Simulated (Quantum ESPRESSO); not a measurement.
**Input and output of a self-consistent single point for AgAu3 (Pm-3m, 4 atoms in the cell) (Quantum ESPRESSO)**

Method of the run: LDA (PZ), GBRV 1.5 ultrasoft (LDA) pseudopotentials (plane waves; Quantum ESPRESSO).

Input:

```fortran
&control
   calculation = 'scf'
   prefix = 'agau3'
   outdir = './work'
   pseudo_dir = './'
   tprnfor = .true.
   tstress = .true.
/
&system
   ibrav = 0
   nat = 4
   ntyp = 2
   ecutwfc = 40
   ecutrho = 320
   occupations = 'smearing'
   smearing = 'fd'
   degauss = 0.0073499
/
&electrons
   conv_thr = 1e-10
   mixing_beta = 0.5
/
ATOMIC_SPECIES
Ag   107.8682  ag_lda_v1.4.uspp.F.UPF
Au   196.9666  au_lda_v1.uspp.F.UPF
ATOMIC_POSITIONS bohr
Ag    3.8943759435    3.8943759435    3.8943759435
Au    3.8943759435    0.0000000000    0.0000000000
Au    0.0000000000    3.8943759435    0.0000000000
Au    0.0000000000    0.0000000000    3.8943759435
K_POINTS automatic
6 6 6  0 0 0
CELL_PARAMETERS angstrom
   4.1216300000     0.0000000000     0.0000000000
   0.0000000000     4.1216300000     0.0000000000
   0.0000000000     0.0000000000     4.1216300000
```

Output, abridged:

```
     Message from routine setup:
     using ibrav=0 with symmetry is DISCOURAGED, use correct ibrav instead
     G-vector sticks info
     --------------------
     sticks:   dense  smooth     PW     G-vecs:    dense   smooth      PW
     Sum        1549     777    241                45769    16135    2777

     bravais-lattice index     =            0
     lattice parameter (alat)  =       7.7888  a.u.
     unit-cell volume          =     472.5020 (a.u.)^3
     number of atoms/cell      =            4
     number of atomic types    =            2
     number of electrons       =        52.00
     number of Kohn-Sham states=           31
     kinetic-energy cutoff     =      40.0000  Ry
     charge density cutoff     =     320.0000  Ry
     scf convergence threshold =      1.0E-10
     mixing beta               =       0.5000
     number of iterations used =            8  plain     mixing
     Exchange-correlation= SLA  PZ   NOGX NOGC
                           (   1   1   0   0   0   0   0)

     crystal axes: (cart. coord. in units of alat)
               a(1) = (   1.000000   0.000000   0.000000 )
               a(2) = (   0.000000   1.000000   0.000000 )
               a(3) = (   0.000000   0.000000   1.000000 )

     reciprocal axes: (cart. coord. in units 2 pi/alat)
               b(1) = (  1.000000  0.000000  0.000000 )
               b(2) = (  0.000000  1.000000  0.000000 )
               b(3) = (  0.000000  0.000000  1.000000 )

     ./ag_lda_v1.4.uspp.F.UPF
     Pseudo is Ultrasoft + core correction, Zval = 19.0
     Using radial grid of  887 points,  6 beta functions with:
     Q(r) pseudized with  6 coefficients,  rinner =    1.300   1.300   1.300
                                                       1.300   1.300

     ./au_lda_v1.uspp.F.UPF
     Pseudo is Ultrasoft + core correction, Zval = 11.0
     Using radial grid of  985 points,  7 beta functions with:
     Q(r) pseudized with  6 coefficients,  rinner =    1.900   1.900   1.900
                                                       1.900   1.900   1.900
                                                       1.900

     atomic species   valence    mass     pseudopotential
     Ag               19.00   107.86820     Ag( 1.00)
     Au               11.00   196.96660     Au( 1.00)

     48 Sym. Ops., with inversion, found

   Cartesian axes

     site n.     atom                  positions (alat units)
         1        Ag     tau(   1) = (   0.5000000   0.5000000   0.5000000  )
         2        Au     tau(   2) = (   0.5000000   0.0000000   0.0000000  )
         3        Au     tau(   3) = (   0.0000000   0.5000000   0.0000000  )
         4        Au     tau(   4) = (   0.0000000   0.0000000   0.5000000  )

     number of k points=    20  Fermi-Dirac smearing, width (Ry)=  0.0073
                       cart. coord. in units 2pi/alat
        k(    1) = (   0.0000000   0.0000000   0.0000000), wk =   0.0092593
        k(    2) = (   0.0000000   0.0000000   0.1666667), wk =   0.0555556
        k(    3) = (   0.0000000   0.0000000   0.3333333), wk =   0.0555556
   [... 17 lines left out ...]

     Dense  grid:    45769 G-vectors     FFT dimensions: (  45,  45,  45)

     Smooth grid:    16135 G-vectors     FFT dimensions: (  32,  32,  32)

     Initial potential from superposition of free atoms

     starting charge      51.4997, renormalised to      52.0000

     Self-consistent Calculation

     iteration #  1     ecut=    40.00 Ry     beta= 0.50
     Davidson diagonalization with overlap
     ethr =  1.00E-02,  avg # of iterations =  2.0

     total energy              =    -640.23458460 Ry
     estimated scf accuracy    <       0.70936393 Ry

     iteration #  2     ecut=    40.00 Ry     beta= 0.50
     Davidson diagonalization with overlap
     ethr =  1.36E-03,  avg # of iterations =  2.0

     total energy              =    -640.43977179 Ry
     estimated scf accuracy    <       0.10529605 Ry

     iteration #  3     ecut=    40.00 Ry     beta= 0.50
     Davidson diagonalization with overlap
     ethr =  2.02E-04,  avg # of iterations =  2.0

     total energy              =    -640.45903199 Ry
     estimated scf accuracy    <       0.01719972 Ry

   [... 7 blocks of this kind left out ...]

     iteration # 11     ecut=    40.00 Ry     beta= 0.50
     Davidson diagonalization with overlap
     ethr =  7.71E-12,  avg # of iterations =  1.9

     total energy              =    -640.46227664 Ry
     estimated scf accuracy    <          3.9E-10 Ry

     iteration # 12     ecut=    40.00 Ry     beta= 0.50
     Davidson diagonalization with overlap
     ethr =  7.43E-13,  avg # of iterations =  2.5

     End of self-consistent calculation

          k = 0.0000 0.0000 0.0000 (  2007 PWs)   bands (ev):

   -76.5197 -40.0727 -40.0727 -40.0727   5.8368   8.3868   8.4235   8.4235
     8.6598   8.6598   8.6598  10.4904  10.4904  10.4904  11.7802  11.7802
    12.7718  12.7718  12.9169  12.9169  12.9169  13.0812  13.4179  13.4179
    13.4179  16.2201  16.2201  16.2201  20.2694  20.2694  22.0847

          k = 0.0000 0.0000 0.1667 (  2016 PWs)   bands (ev):

   -76.5197 -40.0731 -40.0728 -40.0728   6.1412   8.5133   8.5811   8.6208
     8.7657   8.8227   8.8227  10.3486  10.6175  10.6175  11.6351  11.8351
    12.3463  12.3463  12.5525  12.6638  12.9091  12.9148  12.9643  12.9643
    13.4184  14.5194  17.2134  17.2134  20.0996  20.9958  23.3193

   [... 18 blocks of this kind left out ...]

     the Fermi energy is    14.9906 ev

!    total energy              =    -640.46227664 Ry
     estimated scf accuracy    <          1.2E-11 Ry
     smearing contrib. (-TS)   =      -0.00376561 Ry
     internal energy E=F+TS    =    -640.45851103 Ry

     The total energy is F=E-TS. E is the sum of the following terms:
     one-electron contribution =    -125.94781555 Ry
     hartree contribution      =     112.14597195 Ry
     xc contribution           =    -214.83253256 Ry
     ewald contribution        =    -411.82413487 Ry

     convergence has been achieved in  12 iterations

     Forces acting on atoms (cartesian axes, Ry/au):

     atom    1 type  1   force =     0.00000000    0.00000000    0.00000000
   [... zero for the other atoms too ...]

     Total force =     0.000000     Total SCF correction =     0.000000

          total   stress  (Ry/bohr**3)                   (kbar)     P=     -103.82
  -0.00070578   0.00000000   0.00000000         -103.82        0.00        0.00
   0.00000000  -0.00070578   0.00000000            0.00     -103.82        0.00
   0.00000000   0.00000000  -0.00070578            0.00        0.00     -103.82

   JOB DONE.
```

The run converged in 12 iterations.

The starting cell comes from a database of computed structures (which also holds hypothetical and non-ambient phases and stackings), without a prior relaxation at this level. With a pressure of about -10 GPa the cell is away from its equilibrium volume at this level.

Cost on one core of a shared machine: roughly 40 s.
